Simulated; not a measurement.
Base system: CsPbF$_{3}$ in the cubic perovskite structure (space group Pm-3m, No. 221; a = 4.8142 Å).

Modification: Br takes the place of F on all its sites, then cell and atoms are relaxed.

Levels (PAW): PBEsol (420 eV, scalar-relativistic without spin-orbit coupling); PBEsol+SOC (420 eV, noncollinear with spin-orbit coupling).

The geometry is relaxed with PBEsol.

| Quantity | Value |
|---|---|
| PBEsol hole mass | 0.13 mₑ (at R) |
| PBEsol band gap | 1.43 eV |

Task: Predict the hole mass, electron mass and band gap from PBEsol+SOC.

Result: The hole mass becomes 0.054 mₑ (at R) (PBEsol: 0.13 mₑ (at R)); the electron mass amounts to 0.054 mₑ (at R); the band gap falls by 1.21 eV (1.43 eV → 0.22 eV).

Single points use the geometry relaxed with PBEsol. The spin-orbit shifts are approximate. With Pb present, leaving out spin-orbit coupling can change the band edges. Masses are band curvatures over ±0.01 Å⁻¹ around the edge. No phonon test of stability was made. Many cubic perovskites are stable only at high temperature; tilts and polar distortions were not tested. This is not the structure that CsPbBr3 has at room temperature and ambient pressure. The zero or small gap of CsPbBr3 can change with the level of theory.
